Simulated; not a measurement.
Take K in the bcc (W type) structure (space group Im-3m, No. 229; a = 5.2881 Å; relaxed with 0.1 eV smearing) as the base. Axes: x, y, z lie along the cube axes.

Method: PBE/PAW, without spin-orbit coupling.

Base values:

The pressure is 0.0 GPa.

Now apply this change: a pure shear with ε_xy = ε_yx = 0.0171, atoms relaxed at fixed cell.

### Question
Estimate the effect on the energy relative to the base.

### Answer
The energy rises by 0.7 meV/atom.

### Question
What happens to the pressure?

### Answer
The pressure (mean of the normal stresses, compression positive) remains 0.0 GPa.

The cells carry an imposed strain or load. Whether these cells are dynamically stable was not tested.
